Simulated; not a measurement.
Consider MnSi (space group P2_13, No. 198; a = 4.560 Å; ferromagnetic).

Calculations: Kohn–Sham DFT with the r2SCAN functional, run with PAW and 500 eV plane waves, no SOC, earlier PAW set.

One change was made to it. Results:

```csv
quantity,base,after
largest site moment,2.19 μB,2.11 μB
shortest interatomic distance,2.321 Å,2.292 Å
```

Question: Name the change that was made.
A. pressure 4.5 GPa
B. pressure 0.9 GPa
C. pressure 9 GPa

Answer: C, pressure 9 GPa. For comparison, the shortest interatomic distance in the other runs: pressure 4.5 GPa gives 2.306 Å; pressure 0.9 GPa gives 2.318 Å.

The magnetic state is the one reached from the starting moments; the real material's order can differ, and small cells can't hold many antiferromagnetic ones. Load acts through the strain it causes; cell and atoms are relaxed under it. No phonon test of stability was made. Competing high-pressure phases were not computed.
